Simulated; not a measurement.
zinc blende CdTe, (110) cell, strained to HgSe (held in plane at the lattice of HgSe): strain -5.37 and -5.45 % in plane, +5.40 % along the normal after relaxing.

```xyz
4
Lattice="4.4279 0.0000 0.0000 0.0000 6.2572 0.0000 0.0000 0.0000 4.9321" Properties=species:S:1:pos:R:3 pbc="T T T"
Cd     0.0000    -0.0763     0.0000
Te     2.2139     1.6406     0.0000
Cd     2.2139     3.0523     2.4660
Te     0.0000     4.7692     2.4660
```

Levels used, each named beside its values: PBE (plane waves to 420 eV, PAW); r2SCAN (plane waves to 500 eV, PAW); HSE06 (plane waves to 420 eV, PAW). Geometries and values that name no level are of the first. Scalar-relativistic, without spin–orbit coupling; with elements this heavy it can move edges by tenths of an eV. Its k-point mesh 7×5×7, Fermi–Dirac width 0.01 eV. HSE06 ran on meshes of its own (5×3×4); its edges and gaps are taken over the mesh and over extra points off it, mostly where PBE has its edges.

All levels ran on one geometry.

```tsv
level	mesh	gap (eV)	valence edge over the mean potential (eV)	conduction edge (eV)
PBE	7×5×7	0.48	0.43	0.91
r2SCAN	7×5×7	0.93	0.19	1.13
HSE06	5×3×4	___	___	___
```

**Question.** What belongs in the gaps?

**Answer.** 
- HSE06, gap (eV): 1.28
- HSE06, valence edge over the mean potential (eV): -0.04
- HSE06, conduction edge (eV): 1.24
